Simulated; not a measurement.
**The (11-22) surface of hexagonal (lonsdaleite) Ge in its 1x1 cell, outermost plane spacing 1.30 Å in the ideal cut (in the relaxation 4 Ge–Ge bonds formed)**

Method: r2SCAN, at the PBE geometry (plane waves to 500 eV, PAW).

Model: 28-atom slab, 11.7 Å thick at the start, 4x4x1 mesh, Fermi-Dirac 0.025 eV, dipole correction, single point; on the structure that PBE left under its start's symmetry; no spin (no spin-polarised run to compare, though such a face may carry moments), no spin-orbit, no U. The slab shows no gap over 0.04 eV on its mesh.

```
Quantity                                              Value
-----------------------------------  ----------------------
surface energy (mean of both faces)               1.22 J/m²
work function of the top face                       4.23 eV
cost                                 roughly 6 core-minutes
```
